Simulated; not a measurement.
**tetragonal WSi2 (1 1 0) on tetragonal PbTiO3 (1 0 0) (film strained to the substrate, started from cuts of the bulks and a machine-learned relaxation; slabs Pb8O20Ti6 and Si16W8, which can lie off the formulas)**

A periodic stack without vacuum, tetragonal WSi2 (1 1 0) on tetragonal PbTiO3 (1 0 0) (film strained to the substrate, started from cuts of the bulks and a machine-learned relaxation; slabs Pb8O20Ti6 and Si16W8, which can lie off the formulas): substrate slab Pb8O20Ti6, film Si16W8, surface cells [[0, -1], [2, -1]] and [[0, -1], [2, 0]], film strained by -2.4 and +4.7 %, outermost planes OPb/OPb and SiW/SiW as cut, which need not be the usual terminations and can put a slab off its formula.

The start was prepared with a machine-learned potential, and the result is one local minimum, with the in-plane cell held and forces under 0.04 eV/Å; the film can end far from its bulk form.

Level of theory: PBE (plane waves to 420 eV, PAW). No spin–orbit coupling; the runs are not spin-polarised. Its k-point mesh 7×4×1, Fermi–Dirac width 0.05 eV.

- interface area: 36.7 Å²
- period: 24.12 Å
- heights between the nearest atoms of the two slabs at the two interfaces: 1.70 and 2.86 Å
- Pb–W contacts across the interfaces within 1.22 times the sum of covalent radii: 3, mean 3.10 Å
- Pb–Si contacts across the interfaces within 1.22 times the sum of covalent radii: 1, mean 2.88 Å
- O–W contacts across the interfaces within 1.22 times the sum of covalent radii: 1, mean 2.67 Å
- O–Si contacts across the interfaces within 1.22 times the sum of covalent radii: 1, mean 1.71 Å

```yaml
crystal:
  lattice:
    - [4.77685, 0.00342, -0.19822]
    - [4.78258, 7.67678, 0.07039]
    - [0.14704, 2.14721, 24.22682]
  atoms:
    - { symbol: Pb, position: [0.88128, 0.08571, 0.05221] }
    - { symbol: Pb, position: [0.33276, 0.57918, 0.06880] }
    - { symbol: O, position: [0.88568, 0.33053, 0.07208] }
    - { symbol: O, position: [0.39002, 0.82525, 0.07193] }
    - { symbol: Pb, position: [0.87214, 0.01980, 0.22123] }
    - { symbol: Pb, position: [0.36513, 0.51802, 0.22379] }
    - { symbol: Ti, position: [0.03659, 0.29815, 0.14793] }
    - { symbol: Ti, position: [0.53672, 0.79807, 0.14777] }
    - { symbol: O, position: [0.39646, 0.30568, 0.15070] }
    - { symbol: O, position: [0.91388, 0.78811, 0.15026] }
    - { symbol: O, position: [0.95586, 0.26749, 0.22981] }
    - { symbol: O, position: [0.46005, 0.76462, 0.22956] }
    - { symbol: O, position: [0.18236, 0.04717, 0.15034] }
    - { symbol: O, position: [0.66800, 0.54692, 0.15089] }
    - { symbol: Pb, position: [0.92802, 0.95549, 0.38260] }
    - { symbol: Pb, position: [0.43898, 0.45764, 0.38158] }
    - { symbol: Ti, position: [0.09763, 0.23377, 0.30751] }
    - { symbol: Ti, position: [0.59509, 0.73758, 0.30696] }
    - { symbol: O, position: [0.45960, 0.23705, 0.31066] }
    - { symbol: O, position: [0.96678, 0.73178, 0.31069] }
    - { symbol: O, position: [0.02681, 0.19468, 0.39011] }
    - { symbol: O, position: [0.51006, 0.71200, 0.38872] }
    - { symbol: O, position: [0.24015, 0.98506, 0.30882] }
    - { symbol: O, position: [0.73834, 0.48377, 0.31197] }
    - { symbol: Pb, position: [0.98220, 0.90665, 0.54011] }
    - { symbol: Pb, position: [0.48225, 0.39216, 0.53515] }
    - { symbol: Ti, position: [0.15335, 0.17374, 0.46863] }
    - { symbol: Ti, position: [0.66364, 0.67557, 0.46635] }
    - { symbol: O, position: [0.55140, 0.14528, 0.47452] }
    - { symbol: O, position: [0.00239, 0.69999, 0.46776] }
    - { symbol: O, position: [0.04035, 0.15734, 0.54613] }
    - { symbol: O, position: [0.63932, 0.61891, 0.54847] }
    - { symbol: O, position: [0.28631, 0.91854, 0.47362] }
    - { symbol: O, position: [0.83277, 0.42545, 0.46467] }
    - { symbol: Si, position: [0.71387, 0.59177, 0.61897] }
    - { symbol: Si, position: [0.67372, 0.08539, 0.65063] }
    - { symbol: Si, position: [0.35156, 0.40960, 0.65007] }
    - { symbol: Si, position: [0.38819, 0.89702, 0.65093] }
    - { symbol: Si, position: [0.24351, 0.54533, 0.74113] }
    - { symbol: Si, position: [0.23941, 0.04510, 0.74197] }
    - { symbol: Si, position: [0.90706, 0.37830, 0.73991] }
    - { symbol: Si, position: [0.91273, 0.87558, 0.74202] }
    - { symbol: Si, position: [0.79885, 0.50556, 0.83781] }
    - { symbol: Si, position: [0.79765, 0.00621, 0.83821] }
    - { symbol: Si, position: [0.46558, 0.33890, 0.83785] }
    - { symbol: Si, position: [0.46493, 0.83894, 0.83654] }
    - { symbol: Si, position: [0.34544, 0.47587, 0.93243] }
    - { symbol: Si, position: [0.35058, 0.97407, 0.93288] }
    - { symbol: Si, position: [0.02979, 0.29521, 0.93369] }
    - { symbol: Si, position: [0.02608, 0.79511, 0.93284] }
    - { symbol: W, position: [0.02700, 0.23820, 0.64954] }
    - { symbol: W, position: [0.02957, 0.74774, 0.65003] }
    - { symbol: W, position: [0.57600, 0.21028, 0.74346] }
    - { symbol: W, position: [0.57893, 0.70912, 0.74434] }
    - { symbol: W, position: [0.12893, 0.17391, 0.83574] }
    - { symbol: W, position: [0.13070, 0.67343, 0.83566] }
    - { symbol: W, position: [0.68577, 0.13693, 0.92816] }
    - { symbol: W, position: [0.68028, 0.63803, 0.92634] }
```
